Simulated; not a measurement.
Start of a relaxation of (GaP)7/(MgS)7 wurtzite (11-20) superlattice on MgS (GaP and MgS held in this type, which need not be the stable form):

```yaml
crystal:
  lattice:
    - [7.02254, 0.00000, 0.00000]
    - [0.00000, 6.49278, 0.00000]
    - [0.00000, 0.00000, 27.58605]
  atoms:
    - { symbol: Ga, position: [0.00000, 0.00000, 0.00000] }
    - { symbol: P, position: [0.00000, 0.37600, 0.00000] }
    - { symbol: Ga, position: [0.66667, 0.50000, 0.00000] }
    - { symbol: P, position: [0.66667, 0.87600, 0.00000] }
    - { symbol: Ga, position: [0.50000, 0.00000, 0.06937] }
    - { symbol: P, position: [0.50000, 0.37600, 0.06937] }
    - { symbol: Ga, position: [0.16667, 0.50000, 0.06937] }
    - { symbol: P, position: [0.16667, 0.87600, 0.06937] }
    - { symbol: Ga, position: [0.00000, 0.00000, 0.13874] }
    - { symbol: P, position: [0.00000, 0.37600, 0.13874] }
    - { symbol: Ga, position: [0.66667, 0.50000, 0.13874] }
    - { symbol: P, position: [0.66667, 0.87600, 0.13874] }
    - { symbol: Ga, position: [0.50000, 0.00000, 0.20811] }
    - { symbol: P, position: [0.50000, 0.37600, 0.20811] }
    - { symbol: Ga, position: [0.16667, 0.50000, 0.20811] }
    - { symbol: P, position: [0.16667, 0.87600, 0.20811] }
    - { symbol: Ga, position: [0.00000, 0.00000, 0.27748] }
    - { symbol: P, position: [0.00000, 0.37600, 0.27748] }
    - { symbol: Ga, position: [0.66667, 0.50000, 0.27748] }
    - { symbol: P, position: [0.66667, 0.87600, 0.27748] }
    - { symbol: Ga, position: [0.50000, 0.00000, 0.34685] }
    - { symbol: P, position: [0.50000, 0.37600, 0.34685] }
    - { symbol: Ga, position: [0.16667, 0.50000, 0.34685] }
    - { symbol: P, position: [0.16667, 0.87600, 0.34685] }
    - { symbol: Ga, position: [0.00000, 0.00000, 0.41621] }
    - { symbol: P, position: [0.00000, 0.37600, 0.41621] }
    - { symbol: Ga, position: [0.66667, 0.50000, 0.41621] }
    - { symbol: P, position: [0.66667, 0.87600, 0.41621] }
    - { symbol: Mg, position: [0.50000, 0.00000, 0.48764] }
    - { symbol: S, position: [0.50000, 0.37600, 0.48764] }
    - { symbol: Mg, position: [0.16667, 0.50000, 0.48764] }
    - { symbol: S, position: [0.16667, 0.87600, 0.48764] }
    - { symbol: Mg, position: [0.00000, 0.00000, 0.56113] }
    - { symbol: S, position: [0.00000, 0.37600, 0.56113] }
    - { symbol: Mg, position: [0.66667, 0.50000, 0.56113] }
    - { symbol: S, position: [0.66667, 0.87600, 0.56113] }
    - { symbol: Mg, position: [0.50000, 0.00000, 0.63462] }
    - { symbol: S, position: [0.50000, 0.37600, 0.63462] }
    - { symbol: Mg, position: [0.16667, 0.50000, 0.63462] }
    - { symbol: S, position: [0.16667, 0.87600, 0.63462] }
    - { symbol: Mg, position: [0.00000, 0.00000, 0.70811] }
    - { symbol: S, position: [0.00000, 0.37600, 0.70811] }
    - { symbol: Mg, position: [0.66667, 0.50000, 0.70811] }
    - { symbol: S, position: [0.66667, 0.87600, 0.70811] }
    - { symbol: Mg, position: [0.50000, 0.00000, 0.78160] }
    - { symbol: S, position: [0.50000, 0.37600, 0.78160] }
    - { symbol: Mg, position: [0.16667, 0.50000, 0.78160] }
    - { symbol: S, position: [0.16667, 0.87600, 0.78160] }
    - { symbol: Mg, position: [0.00000, 0.00000, 0.85508] }
    - { symbol: S, position: [0.00000, 0.37600, 0.85508] }
    - { symbol: Mg, position: [0.66667, 0.50000, 0.85508] }
    - { symbol: S, position: [0.66667, 0.87600, 0.85508] }
    - { symbol: Mg, position: [0.50000, 0.00000, 0.92857] }
    - { symbol: S, position: [0.50000, 0.37600, 0.92857] }
    - { symbol: Mg, position: [0.16667, 0.50000, 0.92857] }
    - { symbol: S, position: [0.16667, 0.87600, 0.92857] }
```

The numbers are results of PBE (plane waves to 420 eV, PAW), not measurements. Spin–orbit coupling is left out. Its k-point mesh 4×4×1, Fermi–Dirac width 0.01 eV.

Held fixed: cell quantities a, b, angles; free forces relaxed under 0.02 eV/Å.

Problem. What does it relax into, and how much energy is released?

Solution. The energy falls by 0.524 eV, and the end has space group Pmc2_1, which the start had and the run cannot lower.

```yaml
crystal:
  lattice:
    - [7.02254, 0.00000, 0.00000]
    - [0.00000, 6.49278, 0.00000]
    - [0.00000, 0.00000, 27.61038]
  atoms:
    - { symbol: Ga, position: [0.99233, 0.99507, 0.00384] }
    - { symbol: P, position: [0.99079, 0.36184, 0.00039] }
    - { symbol: Ga, position: [0.67434, 0.49507, 0.00384] }
    - { symbol: P, position: [0.67588, 0.86184, 0.00039] }
    - { symbol: Ga, position: [0.50575, 0.98563, 0.06944] }
    - { symbol: P, position: [0.48979, 0.35981, 0.06932] }
    - { symbol: Ga, position: [0.16092, 0.48563, 0.06944] }
    - { symbol: P, position: [0.17687, 0.85981, 0.06932] }
    - { symbol: Ga, position: [0.00233, 0.98677, 0.13866] }
    - { symbol: P, position: [0.99306, 0.36091, 0.13912] }
    - { symbol: Ga, position: [0.66433, 0.48677, 0.13866] }
    - { symbol: P, position: [0.67360, 0.86091, 0.13912] }
    - { symbol: Ga, position: [0.50192, 0.98693, 0.20811] }
    - { symbol: P, position: [0.49314, 0.36094, 0.20811] }
    - { symbol: Ga, position: [0.16475, 0.48693, 0.20811] }
    - { symbol: P, position: [0.17352, 0.86094, 0.20811] }
    - { symbol: Ga, position: [0.00233, 0.98677, 0.27755] }
    - { symbol: P, position: [0.99306, 0.36091, 0.27709] }
    - { symbol: Ga, position: [0.66433, 0.48677, 0.27755] }
    - { symbol: P, position: [0.67360, 0.86091, 0.27709] }
    - { symbol: Ga, position: [0.50575, 0.98563, 0.34677] }
    - { symbol: P, position: [0.48979, 0.35981, 0.34690] }
    - { symbol: Ga, position: [0.16092, 0.48563, 0.34677] }
    - { symbol: P, position: [0.17687, 0.85981, 0.34690] }
    - { symbol: Ga, position: [0.99233, 0.99507, 0.41238] }
    - { symbol: P, position: [0.99079, 0.36184, 0.41583] }
    - { symbol: Ga, position: [0.67434, 0.49507, 0.41238] }
    - { symbol: P, position: [0.67588, 0.86184, 0.41583] }
    - { symbol: Mg, position: [0.49758, 0.00645, 0.48761] }
    - { symbol: S, position: [0.50884, 0.39017, 0.48604] }
    - { symbol: Mg, position: [0.16908, 0.50645, 0.48761] }
    - { symbol: S, position: [0.15783, 0.89017, 0.48604] }
    - { symbol: Mg, position: [0.99481, 0.01181, 0.56070] }
    - { symbol: S, position: [0.00465, 0.39179, 0.56195] }
    - { symbol: Mg, position: [0.67186, 0.51181, 0.56070] }
    - { symbol: S, position: [0.66202, 0.89179, 0.56195] }
    - { symbol: Mg, position: [0.49758, 0.01255, 0.63507] }
    - { symbol: S, position: [0.50243, 0.39310, 0.63423] }
    - { symbol: Mg, position: [0.16909, 0.51255, 0.63507] }
    - { symbol: S, position: [0.16423, 0.89310, 0.63423] }
    - { symbol: Mg, position: [0.99883, 0.01182, 0.70811] }
    - { symbol: S, position: [0.00137, 0.39253, 0.70811] }
    - { symbol: Mg, position: [0.66783, 0.51182, 0.70811] }
    - { symbol: S, position: [0.66530, 0.89253, 0.70811] }
    - { symbol: Mg, position: [0.49758, 0.01255, 0.78115] }
    - { symbol: S, position: [0.50243, 0.39310, 0.78198] }
    - { symbol: Mg, position: [0.16909, 0.51255, 0.78115] }
    - { symbol: S, position: [0.16423, 0.89310, 0.78198] }
    - { symbol: Mg, position: [0.99481, 0.01181, 0.85551] }
    - { symbol: S, position: [0.00465, 0.39179, 0.85426] }
    - { symbol: Mg, position: [0.67186, 0.51181, 0.85551] }
    - { symbol: S, position: [0.66202, 0.89179, 0.85426] }
    - { symbol: Mg, position: [0.49758, 0.00645, 0.92860] }
    - { symbol: S, position: [0.50884, 0.39017, 0.93017] }
    - { symbol: Mg, position: [0.16908, 0.50645, 0.92860] }
    - { symbol: S, position: [0.15783, 0.89017, 0.93017] }
```
